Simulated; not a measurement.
**Report on Al2O3 (corundum): defects, surfaces and added species**

Computed with an electronic-structure code (plane waves, PAW), the program's default PAW set, cutoff 420 eV, 500 eV for r2SCAN. The structures are at rest with PBE, within the held lattices; other levels are single points on them. Neutral cells; Fermi-Dirac smearing of at most 0.10 eV in the solids, energies taken to zero width. The lattices are those relaxed with PBE, so at other levels the solids can be strained, which adds to the spread. Larger cells are relaxed from a start prepared with the learned potential CHGNet, on a coarser mesh till forces fall under 0.03 eV/Å, which some starts already meet. A dispersion term (D3(BJ), or D4 for r2SCAN) was computed beside these levels and is taken off wherever the name lacks it. The PAW files were made for PBE and serve at the other functionals too. Space groups of crystals are read within 0.01 Å. Static lattices, no vibrational contributions. No structure search was made; lower ones may exist. Spin-orbit coupling is left out. No Hubbard U is applied. Spin states are those reached from the starting moments, not proven ground states. No correction for cell size. For some rows: mesh and cell size may move defect energies by 0.1 eV or more. For some rows: the value holds for the reservoirs listed; other chemical potentials shift it. For some rows a cell is symmetric and got no random move, so less symmetric positions weren't tried.

V_X is an empty X site, X_Y an X atom on a Y site, X_i an atom off the sites; brackets name the cell and the reservoirs that each value is measured against.

### Defect reactions in Al2O3 (corundum) (eV)

Each row is products less reactants, the perfect crystal making up the balance.

```csv
system,PBE,r2SCAN
[N_O] → [N_i]; O2 (gas); parallel moments; Al32NO47: parallel moments,1.44,1.29
[Co_Al] → [Co_i]; Al (fcc); parallel moments,2.88,2.90
[Li_i] → [Li_Al]; Al (fcc); parallel moments,3.39,3.90
[Ca_Al] → [Ca_i]; Al (fcc); CaAl31O48: parallel moments,5.84,5.75
[W_Al] → [W_i]; Al (fcc); Al31WO48: parallel moments,6.59,6.87
[N_O] → [N_Al]; Al (fcc); O2 (gas); Al32NO47: parallel moments,6.69,7.64
[Co_Al] → [Co_O]; Al (fcc); O2 (gas); parallel moments,7.43,8.08
[Ca_Al] → [Ca_i + V_O; V_O amid 4 Al; Ca_i amid 2 Al and 4 O; 0.9 Å apart]; Al (fcc); O2 (gas); CaAl31O48: parallel moments,13.76,14.41
[Cr_Al] → [Cr_O]; Al (fcc); O2 (gas); parallel moments; Al31CrO48: parallel moments,13.94,14.85
```

With PBE the lowest row is [N_O] → [N_i]; O2 (gas); parallel moments; Al32NO47: parallel moments (1.44) and the highest [Cr_Al] → [Cr_O]; Al (fcc); O2 (gas); parallel moments; Al31CrO48: parallel moments (13.94). r2SCAN lies above PBE by 0.41 on average, signs kept (median 0.51, nine rows), most for [N_O] → [N_Al]; Al (fcc); O2 (gas); Al32NO47: parallel moments (0.95), and keeps the order of all rows that lie clearly apart.

### Uncharged defects in Al2O3 (corundum) (eV)

Each row is a formation energy against the perfect crystal and the reservoirs in brackets; V_X is an empty X site, X_Y an X atom on a Y site, X_i an atom off the sites.

```json
[
 {"system": "H_O (80 sites; O2 (gas); H2 (gas)); parallel moments", "PBE": "8.03", "r2SCAN": "8.64"}
]
```

r2SCAN differs from PBE by 0.61.

The program is a code for electronic structure.
